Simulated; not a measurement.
Cell and atoms of amorphous Al32O24N16:

```
Al4N2O3
1.0
    9.53014     0.00000     0.00000
    0.00000     9.53014     0.00000
    0.00000     0.00000     9.53014
Al O N
32 24 16
Direct
  0.54759   0.09736   0.81838
  0.11533   0.18195   0.73071
  0.61767   0.52669   0.38014
  0.59669   0.40588   0.63049
  0.03612   0.25280   0.04844
  0.81206   0.26609   0.82040
  0.16040   0.53252   0.14548
  0.50906   0.87410   0.39588
  0.74140   0.97217   0.63242
  0.28067   0.50332   0.77123
  0.33045   0.93907   0.67272
  0.91604   0.80522   0.12723
  0.27983   0.67712   0.49462
  0.50404   0.17316   0.50635
  0.19406   0.14743   0.43791
  0.75425   0.06570   0.30907
  0.04381   0.81192   0.67130
  0.06139   0.61944   0.37319
  0.32062   0.41213   0.41858
  0.82609   0.49875   0.07818
  0.82902   0.75975   0.86404
  0.35942   0.78709   0.92848
  0.56101   0.69976   0.66242
  0.64005   0.29193   0.11602
  0.60565   0.70700   0.12810
  0.11472   0.98265   0.93372
  0.85305   0.54278   0.61610
  0.29672   0.28329   0.97234
  0.26422   0.99589   0.17882
  0.88742   0.36703   0.31756
  0.54383   0.48384   0.93810
  0.00344   0.91482   0.41162
  0.26931   0.50750   0.58177
  0.26007   0.30298   0.78815
  0.94757   0.89089   0.96342
  0.88027   0.19030   0.34837
  0.66909   0.11889   0.15571
  0.42141   0.94253   0.25211
  0.73149   0.09074   0.78472
  0.91040   0.93426   0.57327
  0.49104   0.51230   0.75874
  0.47564   0.31058   0.01312
  0.26760   0.26590   0.32464
  0.13830   0.00810   0.32480
  0.86752   0.90736   0.27684
  0.03651   0.68293   0.19573
  0.08272   0.21961   0.55830
  0.34407   0.07713   0.53602
  0.26430   0.69086   0.79544
  0.23535   0.46393   0.98994
  0.52993   0.23093   0.68921
  0.93732   0.50113   0.44427
  0.68863   0.81859   0.74209
  0.22673   0.86586   0.04242
  0.58473   0.71057   0.31075
  0.78578   0.36985   0.66823
  0.93916   0.66281   0.74215
  0.67062   0.58387   0.55717
  0.78101   0.69083   0.04615
  0.10476   0.76474   0.49032
  0.63421   0.01986   0.46686
  0.42264   0.79303   0.55602
  0.72261   0.38550   0.95510
  0.51122   0.36695   0.45236
  0.47957   0.65368   0.00582
  0.24690   0.56507   0.32095
  0.99323   0.41082   0.15075
  0.19402   0.13645   0.05295
  0.71370   0.43940   0.23531
  0.98514   0.21226   0.87267
  0.43561   0.95119   0.83626
  0.14715   0.97256   0.74180
```

Methods: PBE, scalar-relativistic without spin-orbit coupling; r2SCAN, scalar-relativistic without spin-orbit coupling. Neutral PBE cell, which sets geometry, pressure and energy: sampling: the zone centre for the relaxation, a 2×2×2 Γ-centred mesh for pressure and energy; Fermi-Dirac width 0.02 eV; no spin polarisation.

It comes from a melt-quench run on a machine-learned potential (CHGNet), relaxed afterwards by DFT. O and N atoms were pushed apart during the dynamics, to hinder bonds among them. The hot cell started wider than the set density and was brought back towards it in steps. It is the lowest in DFT energy of 2 quenches. It is a model cell: composition and starting density were chosen by hand, and all elements were melted together. No dispersion term was used. The simulated quench is rapid and tends to freeze in more defects than a deposited or slowly cooled glass has. Values belong to this one cell and scatter from quench to quench. The volume and the cubic shape were held where the preparation left them, so single stress components can stay large while the pressure is small.

**Question.** Give the pressure and the spacing of the highest filled and lowest empty levels.

**Answer.** 
The pressure on a 2×2×2 Γ-centred mesh is -0.11 GPa. The largest force and stress component on that mesh (the relaxation ran on the zone centre alone) is 0.04 eV/Å and 4.4 GPa, the level gap on a 2×2×2 Γ-centred mesh (PBE) is 1.86 eV and the level gap at the zone centre (PBE) is 1.87 eV. The level gap at the zone centre (r2SCAN) comes out as 2.35 eV and the distance between the nearest levels spread over more than a fifth of the atoms or a third of the atoms of their main element (six at least) (PBE, zone centre) comes out as 2.65 eV.

**Question.** At PBE and the zone centre, how localised are the states just below and above the Fermi level (participation number: the atoms over which a state spreads)?

**Answer.** The highest filled state is spread over 4.9 atoms' worth, largest on N71, with weights by element (charge in smoothed Voronoi cells) N 0.75, O 0.14, Al 0.11. The lowest empty state is spread over 50.4 atoms' worth, largest on Al1, with weights by element (charge in smoothed Voronoi cells) Al 0.48, O 0.31, N 0.21.

At PBE the levels at the filled edge of the gap are localised (band-tail or defect states), and the nearest spread-out levels lie 2.6 eV apart at the zone centre.

Bonds are counted up to Al-Al 2.66 Å, Al-O 2.28 Å, Al-N 2.20 Å, O-O 1.58 Å, O-N 1.64 Å, N-N 1.70 Å. Two cations that share two anions don't count as bonded, nor two that share one unless they lie closer than Al-Al 2.59 Å.
